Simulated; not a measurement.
Base system: Ge in the diamond structure (space group Fd-3m, No. 227; a = 5.7622 Å). Axes: x, y, z lie along the cube axes.

The values are results of an electronic-structure code, PBE, PAW, cutoff 420 eV, no spin-orbit coupling, earlier PAW set, not measurements.

Before the change:

Pressure: 0.0 GPa
Shortest interatomic distance: 2.495 Å

The change: uniaxial strain ε_xx = +0.30 %, all other strain components held at zero; the atoms relax in the strained cell.

Q: What happens to the pressure, shortest interatomic distance and energy relative to the base?

A: The pressure (mean of the normal stresses, compression positive) goes from zero to -0.2 GPa; the shortest interatomic distance grows by 0.0025 Å to 2.498 Å; the energy hardly moves.

Stability against distortions was not tested.
